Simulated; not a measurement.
The parent structure is CsSnI$_{3}$ in the cubic perovskite structure (space group Pm-3m, No. 221; a = 6.271 Å). Axes: x, y, z lie along the cube axes.

Calculations: Kohn–Sham DFT with the PBE functional, run with PAW and 420 eV plane waves, without spin-orbit coupling.

For the base:

The band gap comes out as 0.45 eV.

Modification: biaxial strain −1.80 %, plane normal [001], relaxed out of plane (Cartesian); in-plane vectors clamped, the third vector and the atoms free.

### Question
What happens to the in-plane stress, out-of-plane strain, band gap and energy relative to the base?

### Answer
The mean in-plane stress (compression positive) comes out as +0.9 GPa; the out-of-plane strain comes out as +0.84 %; the band gap drops by 0.24 eV to 0.21 eV; the energy increases by 5.3 meV/atom.

With I present, leaving out spin-orbit coupling can change the band edges. Whether these cells are dynamically stable was not tested. Many cubic perovskites are stable only at high temperature; tilts and polar distortions were not tested. A zero or small gap of CsSnI3 under biaxial strain −1.80 %, plane normal [001], relaxed out of plane can be the functional's error rather than a property of the material.
